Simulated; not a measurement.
**(SrO)12/(BaO)2 rock salt (110) superlattice on SrO**

A (110) superlattice of 12 layers of SrO and 2 of BaO (both in the rock salt type), in-plane lattice that of SrO; the cell holds Sr12O14Ba2.

Calculation: PBE (plane waves to 420 eV, PAW). Scalar-relativistic, without spin–orbit coupling; PBE gaps are too small against experiment. Its k-point mesh 7×5×1, Fermi–Dirac width 0.01 eV.

* **period**: 26.23 Å
* **in-plane lattice vector**: 3.674 Å
* **strain of bulk BaO held on this lattice, in plane and along the normal**: -6.79 %, then +6.43 %
* **PBE gap of the superlattice over the mesh and listed points off it**: 2.23 eV

```yaml
crystal:
  lattice:
    - [3.67359, 0.00000, 0.00000]
    - [0.00000, 5.19525, 0.00000]
    - [0.00000, 0.00000, 26.22570]
  atoms:
    - { symbol: Sr, position: [0.00000, 0.00000, 0.00028] }
    - { symbol: O, position: [0.00000, 0.50000, 0.00080] }
    - { symbol: Sr, position: [0.50000, 0.50000, 0.07031] }
    - { symbol: O, position: [0.50000, 0.00000, 0.07019] }
    - { symbol: Sr, position: [0.00000, 0.00000, 0.14036] }
    - { symbol: O, position: [0.00000, 0.50000, 0.14045] }
    - { symbol: Sr, position: [0.50000, 0.50000, 0.21040] }
    - { symbol: O, position: [0.50000, 0.00000, 0.21034] }
    - { symbol: Sr, position: [0.00000, 0.00000, 0.28043] }
    - { symbol: O, position: [0.00000, 0.50000, 0.28046] }
    - { symbol: Sr, position: [0.50000, 0.50000, 0.35046] }
    - { symbol: O, position: [0.50000, 0.00000, 0.35044] }
    - { symbol: Sr, position: [0.00000, 0.00000, 0.42049] }
    - { symbol: O, position: [0.00000, 0.50000, 0.42052] }
    - { symbol: Sr, position: [0.50000, 0.50000, 0.49053] }
    - { symbol: O, position: [0.50000, 0.00000, 0.49049] }
    - { symbol: Sr, position: [0.00000, 0.00000, 0.56055] }
    - { symbol: O, position: [0.00000, 0.50000, 0.56061] }
    - { symbol: Sr, position: [0.50000, 0.50000, 0.63059] }
    - { symbol: O, position: [0.50000, 0.00000, 0.63050] }
    - { symbol: Sr, position: [0.00000, 0.00000, 0.70064] }
    - { symbol: O, position: [0.00000, 0.50000, 0.70077] }
    - { symbol: Sr, position: [0.50000, 0.50000, 0.77067] }
    - { symbol: O, position: [0.50000, 0.00000, 0.77015] }
    - { symbol: Ba, position: [0.00000, 0.00000, 0.84607] }
    - { symbol: O, position: [0.00000, 0.50000, 0.84068] }
    - { symbol: Ba, position: [0.50000, 0.50000, 0.92488] }
    - { symbol: O, position: [0.50000, 0.00000, 0.93028] }
```
